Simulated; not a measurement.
## A computed series for In2Co3S2: pressure series

The reference is In2Co3S2 (space group R-3m, No. 166; non-magnetic).

```
CELL_PARAMETERS angstrom
      2.61853     1.51181     4.46162
     -2.61853     1.51181     4.46162
      0.00000    -3.02362     4.46162
ATOMIC_POSITIONS crystal
  In 0.50000 0.50000 0.50000
  In 0.00000 0.00000 0.00000
  Co 0.00000 0.00000 0.50000
  Co 0.50000 0.00000 0.00000
  Co 0.00000 0.50000 0.00000
  S  0.72139 0.72139 0.72139
  S  0.27861 0.27861 0.27861
```

Cell and atoms are relaxed at each pressure.

Method: Kohn–Sham DFT with the PBEsol functional, run with PAW and 420 eV plane waves, scalar-relativistic without spin-orbit coupling.

```
pressure (GPa)  volume per atom (Å³/atom)
--------------  -------------------------
-1                                 15.280
0                                  15.139
0.3                                15.099
0.7                                15.045
1.5                                14.942
3                                       ?
5                                  14.535
7.5                                14.283
10                                 14.057
```

Question: Fit the third-order Birch–Murnaghan form P(V) = (3B₀/2)[(V₀/V)^(7/3) − (V₀/V)^(5/3)]·[1 + (3/4)(B₀′ − 4)((V₀/V)^(2/3) − 1)] (squares taken in P) to the rows shown and predict the withheld row.

Answer: Least squares on the printed values gives V₀ = 15.139 Å³/atom, B₀ = 110 GPa, B₀′ = 5.5; this predicts 14.759 Å³/atom, and the run gives 14.759 Å³/atom, in agreement.

Load acts through the strain it causes; cell and atoms are relaxed under it. No phonon test of stability was made. No other phases were tried under pressure. Seeded moments were not kept for the base. All final runs are without spin polarisation. An odd electron count without spin: In2Co3S2.
